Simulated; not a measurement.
The parent structure is V₂O₅ (space group Pmmn, No. 59; a = 3.537 Å, b = 11.515 Å, c = 4.365 Å; layered, stacked along the Cartesian z axis). Axes: x, y, z lie along a, b, c of the conventional cell.

The values are results of PBEsol (plane waves to 420 eV, PAW, no spin-orbit coupling), not measurements.

Before the change:

The band gap comes out as 1.82 eV and the smallest direct gap is 2.08 eV. The gap character comes out as indirect, from a point on the line Z–U near U → Γ.

It is then changed as follows: uniaxial stress, 5 GPa compression along x, with the cell and atoms free to relax against it.

Question: What does the calculation give for the mean lateral Poisson ratio, band gap, energy relative to the base, smallest direct gap and gap character after the change?

Answer: The mean lateral Poisson ratio amounts to 0.49; the band gap increases by 0.16 eV, from 1.82 eV to 1.98 eV; the energy grows by 6.5 meV/atom; the smallest direct gap rises by 0.14 eV, from 2.08 eV to 2.22 eV; the gap character changes from indirect, near U (on Z–U) → Γ, to indirect, R → Γ.

Load acts through the strain it causes; cell and atoms are relaxed under it. Stability under load was not tested beyond the relaxation. Seeded moments were not kept for the base. All final runs are without spin polarisation. No dispersion term is included in the PBEsol runs.

The program is an electronic-structure code.
